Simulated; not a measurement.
Structure of liquid or glassy (it is in mid-quench) Si64N80 (periodic cell): The frame is taken from the quench, at a set temperature of 1485 K (mean kinetic temperature of the ramp that ends there 1778 K), run with the CHGNet potential and a short-range wall. N atoms were pushed apart under 1.9 Å during the dynamics, to hinder bonds among them. The volume is set by the preparation, not predicted. It is a model cell: composition and starting density were chosen by hand, and all elements were melted together. Formal charges leave 16 electrons over. Levels lie close to the Fermi energy in this frame, and no moments were tried. The stretch lasted under a few ps.

```
CELL_PARAMETERS angstrom
     11.79479     0.00000     0.00000
      0.00000    11.79479     0.00000
      0.00000     0.00000    11.79479
ATOMIC_POSITIONS crystal
  Si 0.47947 0.17302 0.85397
  Si 0.25326 0.29011 0.81495
  Si 0.96107 0.53616 0.40914
  Si 0.65543 0.37450 0.84426
  Si 0.20561 0.33334 0.13902
  Si 0.50169 0.15716 0.12529
  Si 0.41689 0.24036 0.31451
  Si 0.02837 0.21528 0.77591
  Si 0.77399 0.90765 0.58709
  Si 0.48603 0.94671 0.79984
  Si 0.49555 0.53454 0.91912
  Si 0.88737 0.47076 0.78563
  Si 0.65592 0.66657 0.51457
  Si 0.58530 0.23812 0.51966
  Si 0.36464 0.76159 0.16686
  Si 0.39669 0.98708 0.29042
  Si 0.11879 0.91018 0.93561
  Si 0.36561 0.89888 0.02256
  Si 0.69256 0.98648 0.96987
  Si 0.90603 0.97060 0.78393
  Si 0.62583 0.09052 0.69754
  Si 0.26091 0.07522 0.48344
  Si 0.76654 0.16024 0.49256
  Si 0.57073 0.61581 0.15267
  Si 0.11702 0.95975 0.37201
  Si 0.27295 0.61745 0.71778
  Si 0.15717 0.72291 0.31589
  Si 0.26016 0.03957 0.82844
  Si 0.97540 0.05128 0.56665
  Si 0.64780 0.27322 0.31398
  Si 0.10783 0.06293 0.15349
  Si 0.88953 0.06317 0.02066
  Si 0.93626 0.95795 0.18903
  Si 0.06386 0.63549 0.88306
  Si 0.10140 0.81193 0.73024
  Si 0.48547 0.45279 0.47828
  Si 0.78025 0.57774 0.18459
  Si 0.67378 0.02878 0.22485
  Si 0.60179 0.84393 0.39399
  Si 0.48013 0.76567 0.61052
  Si 0.12259 0.44503 0.68108
  Si 0.96958 0.26994 0.13268
  Si 0.01092 0.80777 0.50119
  Si 0.88404 0.30681 0.39719
  Si 0.60246 0.77950 0.92683
  Si 0.74306 0.83088 0.16883
  Si 0.22693 0.50201 0.91097
  Si 0.17647 0.72113 0.06488
  Si 0.44639 0.40997 0.71513
  Si 0.46787 0.00423 0.54855
  Si 0.27204 0.86276 0.63138
  Si 0.97676 0.74231 0.12238
  Si 0.73838 0.50032 0.41329
  Si 0.84728 0.31306 0.96950
  Si 0.24567 0.29628 0.54043
  Si 0.37829 0.32374 0.03653
  Si 0.23822 0.54335 0.47913
  Si 0.08508 0.41632 0.32502
  Si 0.89291 0.60635 0.60155
  Si 0.82510 0.71584 0.75349
  Si 0.41511 0.67316 0.36331
  Si 0.04643 0.50125 0.10104
  Si 0.64457 0.57613 0.76087
  Si 0.61225 0.38330 0.07672
  N  0.89832 0.82156 0.20824
  N  0.03384 0.02414 0.26373
  N  0.74416 0.36187 0.36775
  N  0.39441 0.91136 0.17068
  N  0.98049 0.07658 0.71230
  N  0.97825 0.32867 0.29816
  N  0.89528 0.30401 0.83487
  N  0.70761 0.80746 0.49795
  N  0.17226 0.15782 0.83211
  N  0.16366 0.46830 0.20567
  N  0.97555 0.47589 0.64721
  N  0.54172 0.46696 0.81056
  N  0.93578 0.68742 0.49695
  N  0.83878 0.04056 0.89724
  N  0.31695 0.97901 0.56609
  N  0.30898 0.75447 0.04208
  N  0.44696 0.66260 0.22661
  N  0.44015 0.19755 0.00139
  N  0.91411 0.60876 0.84290
  N  0.63741 0.48572 0.17220
  N  0.86321 0.20545 0.05277
  N  0.70654 0.85036 0.00695
  N  0.61850 0.00381 0.83552
  N  0.14062 0.58924 0.37714
  N  0.40053 0.28182 0.78252
  N  0.43453 0.11938 0.25534
  N  0.12369 0.81624 0.59370
  N  0.47679 0.42381 0.01793
  N  0.06296 0.82504 0.36842
  N  0.26116 0.36352 0.94323
  N  0.84709 0.54140 0.31087
  N  0.25359 0.99003 0.34703
  N  0.33755 0.21503 0.46502
  N  0.22309 0.91899 0.75180
  N  0.95524 0.39132 0.06205
  N  0.61812 0.07174 0.08729
  N  0.34553 0.55386 0.82657
  N  0.58620 0.66351 0.63183
  N  0.51409 0.29191 0.39437
  N  0.77527 0.57177 0.53565
  N  0.14209 0.30137 0.68068
  N  0.51205 0.12777 0.60659
  N  0.82851 0.85363 0.70930
  N  0.15478 0.58538 0.99672
  N  0.16713 0.70521 0.79670
  N  0.22738 0.51425 0.62031
  N  0.10068 0.22337 0.12349
  N  0.05250 0.74377 0.98765
  N  0.65984 0.89395 0.26323
  N  0.73865 0.06269 0.60878
  N  0.02687 0.90484 0.82256
  N  0.70625 0.12322 0.34845
  N  0.69914 0.69432 0.18799
  N  0.74951 0.47284 0.76319
  N  0.51355 0.98233 0.41100
  N  0.72124 0.39612 0.97284
  N  0.09664 0.49609 0.81824
  N  0.34340 0.29251 0.18782
  N  0.46219 0.85992 0.91333
  N  0.51780 0.38565 0.59681
  N  0.37496 0.55860 0.44825
  N  0.34317 0.74145 0.63500
  N  0.60300 0.23904 0.80995
  N  0.68473 0.71649 0.83110
  N  0.55281 0.64787 0.99907
  N  0.92081 0.92675 0.51059
  N  0.92309 0.60358 0.11389
  N  0.22973 0.95763 0.00313
  N  0.11325 0.04794 0.50848
  N  0.59162 0.53868 0.40498
  N  0.58704 0.27474 0.16318
  N  0.90912 0.18804 0.48747
  N  0.18104 0.38809 0.43256
  N  0.10178 0.73037 0.18713
  N  0.48491 0.90098 0.66351
  N  0.82058 0.02306 0.16373
  N  0.39908 0.05786 0.83100
  N  0.30795 0.76033 0.29992
  N  0.02225 0.01473 0.02145
  N  0.50276 0.74923 0.45887
```

These are PBE, scalar-relativistic without spin-orbit coupling (plane waves to 420 eV, PAW) values and carry that method's errors. Sampling: the zone centre alone; Fermi-Dirac width 0.1 eV; no spin polarisation. One k-point is coarse where levels lie close to the Fermi energy, as here: forces can move by some tenths of an eV/Å on a denser mesh.

Q: What static pressure (without the ions' kinetic part) does the frame have on this sampling and cutoff?

A: 4.17 GPa

Q: Predict the force on each atom.

A: 
| atom | Fx | Fy | Fz |
|---|---|---|---|
| Si1 | -0.74 | 4.55 | 1.05 |
| Si2 | -0.23 | -1.84 | -1.74 |
| Si3 | -0.21 | 0.89 | -1.05 |
| Si4 | 2.05 | -2.24 | -2.12 |
| Si5 | 0.22 | -1.19 | 1.31 |
| Si6 | 1.94 | -0.49 | -0.99 |
| Si7 | -7.07 | 1.34 | 0.33 |
| Si8 | 0.64 | -0.72 | -0.85 |
| Si9 | 2.55 | 0.22 | -2.37 |
| Si10 | 0.38 | -0.47 | 1.85 |
| Si11 | -5.06 | 2.99 | 4.98 |
| Si12 | 4.82 | -0.95 | -1.10 |
| Si13 | 1.45 | -2.19 | -2.26 |
| Si14 | -2.02 | 1.32 | 3.18 |
| Si15 | 1.09 | 1.17 | 5.25 |
| Si16 | -1.94 | -0.42 | 2.68 |
| Si17 | -4.88 | -0.30 | 0.61 |
| Si18 | -1.38 | -0.16 | -0.70 |
| Si19 | -0.73 | 3.29 | -1.46 |
| Si20 | -0.58 | -0.18 | 0.71 |
| Si21 | 1.31 | 2.02 | 2.49 |
| Si22 | -2.90 | 1.00 | -2.40 |
| Si23 | -2.06 | -1.83 | -0.37 |
| Si24 | 0.52 | 0.89 | -0.59 |
| Si25 | -0.73 | 1.75 | 0.51 |
| Si26 | 0.05 | 2.96 | -0.12 |
| Si27 | 1.62 | -0.17 | 2.49 |
| Si28 | -3.28 | -0.73 | -0.55 |
| Si29 | 2.54 | 1.88 | -1.83 |
| Si30 | -0.53 | -2.04 | -2.46 |
| Si31 | 4.99 | 3.29 | -4.31 |
| Si32 | -0.57 | 2.83 | 2.27 |
| Si33 | 1.02 | -1.54 | 2.16 |
| Si34 | -2.47 | -1.53 | -2.82 |
| Si35 | -0.26 | 2.66 | 2.60 |
| Si36 | 0.96 | 3.06 | -2.39 |
| Si37 | 3.37 | -1.98 | 1.11 |
| Si38 | 2.77 | 4.03 | -0.25 |
| Si39 | -0.32 | 3.11 | 1.18 |
| Si40 | 1.44 | -2.06 | -0.49 |
| Si41 | -5.98 | 1.14 | 1.77 |
| Si42 | -0.04 | 1.23 | 2.95 |
| Si43 | -0.11 | -0.19 | -0.26 |
| Si44 | 0.92 | 1.61 | 1.83 |
| Si45 | -1.05 | -2.06 | 2.31 |
| Si46 | 1.52 | -2.36 | -2.53 |
| Si47 | 0.45 | -2.69 | -3.80 |
| Si48 | -1.62 | -2.26 | -1.13 |
| Si49 | -3.79 | -1.86 | -0.78 |
| Si50 | -2.10 | -1.35 | 0.15 |
| Si51 | -2.57 | 1.34 | -0.73 |
| Si52 | -1.00 | -3.98 | -1.24 |
| Si53 | 0.31 | 0.53 | -1.23 |
| Si54 | 1.25 | 4.10 | -0.83 |
| Si55 | -0.60 | 2.33 | -1.55 |
| Si56 | -1.33 | -0.27 | 0.63 |
| Si57 | -3.40 | -3.12 | -2.82 |
| Si58 | 1.90 | 1.99 | 2.13 |
| Si59 | 1.49 | -1.29 | 2.39 |
| Si60 | 0.19 | -1.81 | 2.35 |
| Si61 | -1.19 | -0.13 | 1.87 |
| Si62 | -2.28 | 1.28 | 0.13 |
| Si63 | 0.93 | 3.85 | -2.64 |
| Si64 | -0.02 | 1.43 | 0.10 |
| N65 | -2.68 | 0.48 | -1.33 |
| N66 | -1.35 | -0.74 | 2.91 |
| N67 | 0.84 | -2.59 | 0.60 |
| N68 | 1.33 | -1.93 | -3.64 |
| N69 | -1.13 | 2.19 | -1.36 |
| N70 | -0.86 | -3.50 | -4.39 |
| N71 | 1.12 | 1.26 | -1.49 |
| N72 | -1.23 | 1.79 | -1.01 |
| N73 | 1.11 | 0.42 | 0.23 |
| N74 | -2.57 | -2.22 | -3.06 |
| N75 | -2.25 | 1.53 | 0.38 |
| N76 | 4.22 | 0.47 | -1.97 |
| N77 | 2.13 | -0.50 | -1.31 |
| N78 | -3.60 | -1.97 | -1.79 |
| N79 | 3.86 | 1.30 | -0.80 |
| N80 | 0.76 | -0.06 | -1.29 |
| N81 | 6.06 | -3.00 | -3.90 |
| N82 | -0.13 | -0.70 | -0.91 |
| N83 | 0.74 | 1.64 | 0.61 |
| N84 | 2.49 | 3.15 | 0.16 |
| N85 | 0.86 | -2.72 | 2.12 |
| N86 | -0.25 | -0.13 | 2.50 |
| N87 | -0.58 | 0.62 | -1.93 |
| N88 | 1.02 | 3.25 | 1.92 |
| N89 | -1.97 | 0.07 | 0.25 |
| N90 | 2.38 | -2.52 | -3.26 |
| N91 | 0.86 | -0.18 | -1.22 |
| N92 | 1.89 | 1.75 | -0.55 |
| N93 | 2.22 | 0.62 | 0.76 |
| N94 | -0.42 | 0.19 | 1.07 |
| N95 | -2.52 | 0.95 | 0.52 |
| N96 | 3.08 | 2.03 | 0.80 |
| N97 | -1.14 | -4.03 | -2.04 |
| N98 | 0.76 | 1.09 | 2.31 |
| N99 | 0.14 | 1.22 | -1.11 |
| N100 | 0.35 | -2.32 | 0.49 |
| N101 | 0.43 | -0.20 | 2.99 |
| N102 | -2.26 | -1.79 | 5.32 |
| N103 | 5.12 | 2.37 | 1.25 |
| N104 | -5.00 | -1.94 | -1.80 |
| N105 | -0.16 | -1.35 | 1.12 |
| N106 | 1.73 | 0.61 | -0.15 |
| N107 | 0.70 | 3.05 | 1.57 |
| N108 | -0.71 | -1.36 | 3.99 |
| N109 | 0.05 | -1.68 | -0.29 |
| N110 | 0.82 | 3.34 | 0.25 |
| N111 | 2.40 | -1.25 | 0.59 |
| N112 | -0.70 | 5.57 | 0.39 |
| N113 | -1.32 | -0.66 | 1.84 |
| N114 | 0.64 | -2.41 | -0.51 |
| N115 | 0.39 | -2.50 | 0.41 |
| N116 | -1.27 | 2.28 | -1.68 |
| N117 | -1.36 | -0.27 | -0.67 |
| N118 | -4.42 | -0.87 | -0.14 |
| N119 | -0.60 | -2.66 | -0.46 |
| N120 | -1.15 | -1.84 | 0.87 |
| N121 | 3.74 | -0.74 | 1.78 |
| N122 | -0.83 | 1.89 | -0.14 |
| N123 | 1.54 | -1.04 | 0.66 |
| N124 | 2.30 | -2.34 | -1.47 |
| N125 | 1.68 | -1.04 | -0.44 |
| N126 | -0.94 | -3.96 | 1.38 |
| N127 | 2.37 | -1.02 | -0.72 |
| N128 | 0.86 | -3.01 | -2.37 |
| N129 | -0.65 | -0.55 | 0.04 |
| N130 | -2.50 | 1.30 | 1.94 |
| N131 | 0.31 | 0.11 | -0.05 |
| N132 | 2.92 | 1.15 | -1.69 |
| N133 | -0.34 | -0.21 | -2.32 |
| N134 | 1.23 | 0.20 | 1.80 |
| N135 | 0.35 | -1.59 | 3.38 |
| N136 | -1.60 | -0.27 | 0.42 |
| N137 | 1.60 | -0.21 | 2.37 |
| N138 | 2.58 | -0.17 | -1.47 |
| N139 | 2.28 | 0.33 | -0.94 |
| N140 | -3.06 | 0.38 | -2.30 |
| N141 | 0.33 | -0.70 | -1.07 |
| N142 | -4.45 | -0.69 | 2.94 |
| N143 | 1.23 | -1.63 | 3.25 |
| N144 | 0.49 | 0.80 | -1.77 |
(forces in eV/Å)
